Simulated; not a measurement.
MgCO₃ (R-3c, No. 167)

The numbers are results of PBE-D4 (plane waves, PAW), not measurements.

Run with plane-wave cutoff 500 eV, scalar-relativistic PAW data made under PBE.

Cell: relaxed at this level.

For MgCO₃ (R-3c, No. 167), the volume per atom comes out as 9.43 Å³/atom. The equilibrium lattice constant a comes out as 4.663 Å. The lattice parameter c is 15.031 Å.

Computed values are for the static lattice.

Cost on a shared machine: around 2.5 core-minutes (rough).

The program is a quantum-chemistry and plane-wave code.
